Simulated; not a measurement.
**SnO: tensor shear ε_xz = +1.67 %**

Start from SnO (space group P4/nmm, No. 129; a = 3.769 Å, c = 4.557 Å; layered, stacked along the Cartesian z axis; relaxed with 0.1 eV smearing). Axes: x, y, z lie along a, b, c of the conventional cell.

Modification: a pure shear with ε_xz = ε_zx = 0.0167; the atoms relax in the strained cell.

Level of theory: PBEsol-D3(BJ), PAW, cutoff 420 eV, no spin-orbit coupling. k-mesh 15×15×13 (Γ-centred); smearing 0.1 eV (Fermi–Dirac).

```json
[
 {"quantity": "volume per atom", "base": "16.18 Å³", "changed": "16.18 Å³", "shift": "0.00 Å³"},
 {"quantity": "space group", "base": "P4/nmm (No. 129)", "changed": "P2_1/m (No. 11)", "shift": "–"},
 {"quantity": "shortest interatomic distance", "base": "2.211 Å", "changed": "2.205 Å", "shift": "-0.006 Å"},
 {"quantity": "energy relative to the base (free energy F)", "base": "0 meV/atom", "changed": "+2.2 meV/atom", "shift": "+2.2 meV/atom"},
 {"quantity": "band gap", "base": "zero", "changed": "zero", "shift": "–"},
 {"quantity": "largest internal atomic displacement", "base": "–", "changed": "0.026 Å", "shift": "–"},
 {"quantity": "stress (xx, yy, zz, yz, xz, xy; compression positive)", "base": "–", "changed": "(0.1, 0.1, 0.1, 0.0, -1.3, 0.0) GPa", "shift": "–"}
]
```

Stability against distortions was not tested. The final runs are not spin-polarised. The zero or small gap of SnO can change with the level of theory.
